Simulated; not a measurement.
Habitual settings against a tight run: the (001) slab of GaN (cut from a parent of space group no. 186; 8 atoms in the cell)

Self-consistent single point.

```
GaN
1.0
    3.19914     0.00000     0.00000
   -1.59957     2.77053     0.00000
    0.00000     0.00000    23.74520
Ga N
4 4
Cartesian
  1.59957   0.92351   6.99999
  0.00000   1.84702   9.59620
  1.59957   0.92351  12.19240
  0.00000   1.84702  14.78851
  1.59957   0.92351   8.95669
  0.00000   1.84702  11.55289
  1.59957   0.92351  14.14910
  0.00000   1.84702  16.74521
```

Method of the run: PBEsol, PAW files made with PBE (plane waves).

Base settings: basis.ecutwfc = 420 eV; kpoints.mp_grid.grid = 10 10 1; hamiltonian.xc = pbesol; hamiltonian.pseudopotentials = {kind: paw} (the program's default PAW files); scf.occupations.method = gaussian; scf.occupations.width = 0.136 eV; efield.axis = 3; efield.dipole_correction = true.

Tight run (finer mesh or higher cutoff; not a proven limit): basis.ecutwfc: 420 eV → 590 eV; kpoints.mp_grid.grid: 10 10 1 → 14 14 1; scf.convergence.dr2_threshold: default (1e-07 eV) → 1e-09 eV. It gave Fermi level (on the code's own zero) 0.53 eV; largest force (vector length) 0.823 eV/Å.

Quick runs, as changes from the base:
- A: the base itself
- B: basis.ecutwfc: 420 eV → 250 eV; kpoints.mp_grid.grid: 10 10 1 → 1 1 1; scf.convergence.dr2_threshold: default (1e-07 eV) → 0.0001 eV
- C: kpoints.mp_grid.grid: 10 10 1 → 4 4 1; scf.occupations.method: gaussian → fermi_dirac
- D: basis.ecutwfc: 420 eV → 210 eV; kpoints.mp_grid.grid: 10 10 1 → 4 4 1
- E: basis.ecutwfc: 420 eV → 295 eV; kpoints.mp_grid.grid: 10 10 1 → 8 8 1; scf.occupations.method: gaussian → methfessel_paxton; scf.occupations.width: 0.136 eV → 0.272 eV
- F: basis.ecutwfc: 420 eV → 295 eV; kpoints.mp_grid.grid: 10 10 1 → 4 4 1; scf.occupations.method: gaussian → fermi_dirac; scf.occupations.width: 0.136 eV → 0.272 eV

Energies are extrapolated to zero smearing width, which holds to low order in the width alone.

The count of work is k-points × plane waves × bands × iterations; it is no time. 

The starting cell comes from a database of computed structures (which also holds hypothetical and non-ambient phases and stackings), without a prior relaxation at this level. The slab is cut from that crystal, and its faces are unrelaxed. Its lattice was rescaled in the plane by a random factor within 2.5 % of one. Spin polarisation is off, though cut faces can carry moments; the slab shows no gap.

| run | energy less tight (meV/atom) | largest miss in a force vector (eV/Å) | count of work / tight |
|---|---|---|---|
| A | 3.7 | 0.040 | 0.30 |
| B | 3561.7 | 1.995 | 0.024 |
| C | 10.1 | 0.309 | 0.096 |
| D | 3405.3 | 0.718 | 0.033 |
| E | 167.0 | 0.063 | 0.14 |
| F | 166.1 | 0.297 | 0.058 |

Among the runs at the tight run's level, the energy misses run from 3.7 to 3561.7 meV/atom.

Keys are those of the program.
